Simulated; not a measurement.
A run: MoS2 with a change (Mo → Ag); plane-wave PAW DFT at the r2SCAN+rVV10 level (500 eV), no SOC.

Input:

Input:
```yaml
crystal:
  lattice:
    - [4.1202426457, 0, 0]
    - [-2.0601213228, 3.5682348009, 0]
    - [0, 0, 9.0672027443]
  atoms:
    - { symbol: Ag, position: [0.3333333333, 0.6666666667, 0.25] }
    - { symbol: Ag, position: [0.6666666667, 0.3333333333, 0.75] }
    - { symbol: S, position: [0.3333333333, 0.6666666667, 0.6323262257] }
    - { symbol: S, position: [0.6666666667, 0.3333333333, 0.1323262257] }
    - { symbol: S, position: [0.6666666667, 0.3333333333, 0.3676737743] }
    - { symbol: S, position: [0.3333333333, 0.6666666667, 0.8676737743] }
basis: { ecutwfc: 500, ecutrho_ratio: 4, xc_grid: 4, fft_grid_basis: typed }
kpoints: { mp_grid: { grid: [13, 13, 5] } }
hamiltonian:
  xc: r2scan
  dispersion: rvv10
  pseudopotentials: { kind: paw }
scf: { occupations: { method: fermi_dirac, width: 0.05 }, convergence: { dr2_threshold: 0.0000000006 } }
output: { forces: true, stress: true }
checkpoint: { write: state.ck, write_every: 1000 }
```

Output (explanatory and most iteration lines left out):

```
Pseudopotential: Ag, paw, valence charge 19
Pseudopotential: S, paw, valence charge 6
Crystal: 6 atoms, lattice volume = 133.306 Å³
Basis set: ecut = 500 eV, 3363 PW (Γ), exchange–correlation on 128×128×288 points (64 copies of the dense FFT grid, shifted against one another)
Bands: 37, of which v1, the nominal top of the filled ones, is band 31 counted from 1 (30 counted from 0)
Symmetry: 24 space group operations
Space group: P63/mmc (ITA 194), of the structure as read, at distance tolerance 5.1e-5 Å
k-points: 63 of 845
Functional: x = r2scan, c = r2scan + rvv10(b = 11.95, C = 0.0093); τ floored in thin density (d = 2e-4 eV/Å³)
SCF iter   1: F=—  HF=-18823.742175 eV  |F-HF|=—  |Δ(HF+E_count)|=         —  Δρ=7.71e-3  dr2=7.78e-2  dr2_τ=4.12e-2  ethr=1.77e-3  ⟨swp⟩=6.7  Hψ=9885  notcnv=0  defer=15
SCF iter   2: F=—  HF=-18823.756676 eV  |F-HF|=—  |Δ(HF+E_count)|=   1.45e-2  Δρ=3.07e-3  dr2=2.00e-2  dr2_τ=1.25e-3  ethr=1.26e-4  ⟨swp⟩=3.0  Hψ=4715  notcnv=0  defer=58
SCF 1 converged in 8 iterations: F = -18823.751633 eV  dr2 = 2.24e-10
SCF converged after 8 iterations
Free energy (F): -18823.751633 eV
Internal energy: -18823.724689 eV  (E = F + TS)
E sigma→0 (E₀):  -18823.738161 eV
Entropy (-TS):   -0.026944 eV (-4.491 meV/atom)
Fermi energy:    7.213596 eV
--- Forces (eV/Å), atoms counted from 1 ---
  atom   1  Ag     0.00000000     0.00000000     0.00000000
  atom   2  Ag    -0.00000000     0.00000000    -0.00000000
  atom   3  S      0.00000000    -0.00000000     0.00094563
  atom   4  S     -0.00000000     0.00000000     0.00094563
  atom   5  S     -0.00000000     0.00000000    -0.00094563
  atom   6  S      0.00000000    -0.00000000    -0.00094563
--- Stress (GPa, compression-positive) ---
        0.001535       0.000000      -0.000000
        0.000000       0.001535       0.000000
       -0.000000       0.000000      -0.007762
  P = ⅓ Tr σ = -0.0016 GPa (-0.016 kbar)
```

A substituted structure can be a hypothetical phase: it was relaxed in the symmetry of its start and not tested for stability.
